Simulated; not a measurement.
Model: Si(100) surface of dimers buckled in the p(2x2) pattern, one row of 4 dimers, 5 layers, bottom layer H-capped and fixed; cell 7.7 x 15.3 Å; about 6 Å thick over the host's atoms, 24 atoms held; the lower dihydride is canted and the layers over it are shifted sideways by a few tenths of an Å, alike in all states. The numbers are results of PBE-D3(BJ) (plane waves to 420 eV, PAW), not measurements. Sampling: 2x1x1 k points. The slab states were run without spin polarisation. No Hubbard U. A thicker slab, a larger cell or a denser mesh can move such energies by a tenth of an eV or more. Energies are static: no zero-point or thermal part. Each state was relaxed from one prepared geometry.

One NbCl5 a cell is brought to Si(100) with buckled dimers. Relaxed result near the molecule:

| atom | x (Å) | y (Å) | z (Å) |
|---|---|---|---|
| Si(28) | 1.657 | 8.320 | 7.657 |
| Si(29) | 1.999 | 12.164 | 7.219 |
| Si(30) | 4.015 | 8.316 | 7.404 |
| Nb(a0) | 1.660 | 8.322 | 10.415 |
| Cl(a1) | 4.326 | 8.292 | 9.558 |
| Cl(a2) | -0.472 | 8.339 | 11.168 |
| Cl(a3) | 2.941 | 8.339 | 12.332 |
| Cl(a4) | 1.645 | 10.619 | 9.991 |
| Cl(a5) | 1.620 | 6.027 | 10.015 |

What is the energy change on arrival against the free NbCl5 and the slab before, and how much of it is dispersion?

-2.28 eV (negative: bound); the D3 term gives -0.73 eV of it. Bonds to the surface: Si(28)-Nb(a0) 2.76 Å, Si(30)-Cl(a1) 2.18 Å. A bond of the molecule or of the site has already stretched, broken or formed on arrival.

Here NbCl5 is the monomer.
